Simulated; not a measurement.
**Al on the 1x1 (10-10) surface of wurtzite AlN (cut with top plane Al + N), one in a 2x1 cell, started at the site 'top N'**

Host crystal: wurtzite AlN, with a band gap (PBE, scalar-relativistic without spin-orbit coupling).

These are PBE (plane waves to 420 eV, PAW) values and carry that method's errors.

Set-up: 33 atoms, 8.9 Å thick at the start under the adsorbate (thin: gaps and levels are the slab's own); mesh 3x4x1; 0.01 eV smearing; dipole correction on; 16 atoms held, the rest relaxed; held to the start's symmetry, so lower structures may exist; spin-polarised, ending with about 0.5 μB a cell, a fraction set by the coarse mesh (the cell has an odd number of electrons, and the levels near the Fermi level are filled at some k-points and empty at others), so not a converged moment; orders that need a larger cell were not tried, no spin-orbit, no U, no dispersion correction. At the end it is bonded to N. In PBE this state lies 0.05 eV over the lowest of the starts that converged ('hollow Al'), a small difference that this mesh may not settle.

```yaml
adsorption energy against an atom of fcc Al: 0.75 eV
change_of_the_step_from_the_bottom_to_the_top_vacuum_level_against_the_clean_slab: 0.75 eV
energy_released_by_relaxation: 0.64 eV
height of the binding atom over the mean of the host atoms within 0.3 Å of the top one: 1.750 Å
nearest_host_atoms_of_the_binding_atom: N at 1.92 Å, Al at 2.94 Å, Al at 3.07 Å
largest_move_of_a_host_atom: 0.37 Å
note: in the relaxation the adsorbate left its starting site by 0.7 Å
cost: roughly 10 core-minutes
```

A negative adsorption energy means that the adsorbate is more stable on the surface than in its reference.
